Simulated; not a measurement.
# WS2 under a change: x(Se) = 0.875, 12 atoms, P3m1

Start from WS₂ in the 2H-MoS2 type structure (space group P6_3/mmc, No. 194; a = 3.154 Å, c = 12.137 Å; layered, stacked along the Cartesian z axis).

The other end (x = 1) is WSe2 (space group P6_3/mmc, No. 194; layered, stacked along the Cartesian z axis): 19.85 Å³/atom, gap 0.87 eV.

Perturbation: Se replaces 87.5 % of the S, ordered in a cell of 12 atoms (starting symmetry P3m1) and fully relaxed.

Calculations: DFT with PBE-D3(BJ), PAW potentials and a 420 eV plane-wave cutoff, spin-orbit coupling left out. Settings: 12×12×2 k-points, 0.05 eV Fermi–Dirac smearing, for the changed cell.

```json
[
 {"quantity": "volume per atom", "base": "17.43 Å³", "changed": "19.52 Å³", "shift": "+2.096 Å³"},
 {"quantity": "density", "base": "7.88 g/cm³", "changed": "9.36 g/cm³", "shift": "+1.48 g/cm³"},
 {"quantity": "band gap", "base": "0.88 eV", "changed": "0.74 eV", "shift": "-0.14 eV"},
 {"quantity": "gap character (in this cell's own zone, which can be folded)", "base": "–", "changed": "indirect, Γ → K–Γ (45 % along)", "shift": "–"},
 {"quantity": "valence-band top at Γ (three highest levels, from the VBM)", "base": "0.00, -1.30, -1.42 eV", "changed": "0.00, -0.25, -0.39 eV", "shift": "–"},
 {"quantity": "mixing energy", "base": "–", "changed": "+4 meV/atom", "shift": "–"},
 {"quantity": "deviation of the volume from the linear (Vegard-type) interpolation", "base": "–", "changed": "-0.1 %", "shift": "–"},
 {"quantity": "bowing parameter b of this ordering, from Eg = [1−x] Eg[0] + x Eg[1] − b x [1−x]", "base": "–", "changed": "1.2 eV", "shift": "–"},
 {"quantity": "mean first-shell distances", "base": "–", "changed": "S–W 2.423 Å (end compound 2.407 Å), Se–W 2.532 Å (end compound 2.534 Å)", "shift": "–"}
]
```

Final structure:

```yaml
crystal:
  lattice:
    - [3.26256, 0.00000, 0.00000]
    - [-1.63128, 2.82546, 0.00000]
    - [0.00000, 0.00000, 25.41611]
  atoms:
    - { symbol: W, position: [0.66667, 0.33333, 0.87913] }
    - { symbol: W, position: [0.66667, 0.33333, 0.37441] }
    - { symbol: W, position: [0.33333, 0.66667, 0.62642] }
    - { symbol: W, position: [0.33333, 0.66667, 0.12239] }
    - { symbol: Se, position: [0.66667, 0.33333, 0.69292] }
    - { symbol: Se, position: [0.66667, 0.33333, 0.18889] }
    - { symbol: S, position: [0.33333, 0.66667, 0.93911] }
    - { symbol: Se, position: [0.33333, 0.66667, 0.44089] }
    - { symbol: Se, position: [0.33333, 0.66667, 0.81221] }
    - { symbol: Se, position: [0.33333, 0.66667, 0.30786] }
    - { symbol: Se, position: [0.66667, 0.33333, 0.55989] }
    - { symbol: Se, position: [0.66667, 0.33333, 0.05587] }
```

The changed cell is doubled along z, so its Γ also holds levels folded in from the base cell's A point; the Γ levels of the two cells can't be compared one to one. All the S sits on one face of one layer in four, which makes the cell polar, and its gap and bowing belong to this ordering, not to a random alloy. With W present, leaving out spin-orbit coupling can change the band edges. No phonon test of stability was made. Labels are those of the standard path for the cell's own space group.
